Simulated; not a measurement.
Starting structure for a constructed model of the (100) surface of fcc Ir, a layer of Fe in place of the second plane (bottom of the slab: a bare face, its two planes held).

```yaml
crystal:
  lattice:
    - [2.73720, 0.00000, 0.00000]
    - [0.00000, 2.73720, 0.00000]
    - [0.00000, 0.00000, 26.00000]
  atoms:
    - { symbol: Ir, position: [0.50000, 0.50000, 0.31597] }
    - { symbol: Ir, position: [0.00000, 0.00000, 0.39041] }
    - { symbol: Ir, position: [0.50000, 0.50000, 0.46486] }
    - { symbol: Ir, position: [0.00000, 0.00000, 0.53930] }
    - { symbol: Fe, position: [0.50000, 0.50000, 0.61166] }
    - { symbol: Ir, position: [0.00000, 0.00000, 0.68403] }
```

Computed with PBE (plane waves to 420 eV, PAW).

Set-up: 6 atoms, 9.6 Å thick at the start (thin: gaps and levels are the slab's own); mesh 14x14x1; 0.1 eV smearing; dipole correction on; 2 atoms held, the rest relaxed; start symmetry kept, larger cells not searched; spin-polarised, no spin-orbit, no U. Held atoms (counted from 1): 1, 2.

Task: Which atoms move most when this structure relaxes, how far, and what energy is gained?

Result: the energy falls by 0.17 eV. The run ends with a moment of 2.4 μB a cell. It is one candidate, not shown to be the stable structure of the face. Moves over a fifth of the largest (Å, atoms counted from 1):

| atom | Δx | Δy | Δz |
|---|---|---|---|
| Ir6 | 0.00 | 0.00 | -0.29 |
| Fe5 | 0.00 | 0.00 | -0.06 |

Path of the relaxation:

```csv
step,E − E_final (eV),largest force component (eV/Å)
1,0.170,1.200
2,0.014,0.234
4,0.000,0.019
```
